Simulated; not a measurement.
Si (Fd-3m), PBEsol, rigid bands: band gap 0.46 eV, N_c = 2.93e19 cm⁻³ and N_v = 3.42e19 cm⁻³ at 300 K, conductivity masses of 0.282 mₑ (electrons) and 0.319 mₑ (holes). Take k_BT = 0.02585 eV.

Question: What thermal injection velocity √(2k_BT/πm) limits a ballistic channel?

Answer: 1.01e7 cm/s for electrons and 9.53e6 cm/s for holes, a ratio of √(m_h/m_e) = 1.06, for dilute carriers.

Question: A film of it is 8 nm thick. Estimate the confinement energies in an infinite well.

Answer: ħ²π²/(2m t²) = 0.376 eV·nm²/(m/mₑ × t²) gives 20.8 meV for electrons and 18.4 meV for holes, so the gap would widen to about 0.50 eV. Finite barriers and nonparabolic bands lower this, and with several valleys or bands the heaviest mass along the normal sets the lowest level, not this average.

Question: Find the intrinsic carrier density and the intrinsic Fermi level.

Answer: n_i = √(N_c N_v) exp(−E_g/2k_BT) = 3.17e19 × exp(−8.90) = 4.3e15 cm⁻³. The level lies (k_BT/2) ln(N_v/N_c) = 2 meV from mid-gap (positive towards the conduction band). Each 0.1 eV added to the gap lowers n_i by a factor of 6.9. PBEsol strongly underestimates silicon's gap, so this n_i is orders of magnitude above that of real silicon.

Rigid, parabolic bands with the computed gap; masses take one relaxation time for all states. Spin-orbit coupling is left out; where it splits the top of the valence band, N_v and the p-type Seebeck coefficient come out somewhat high without it.
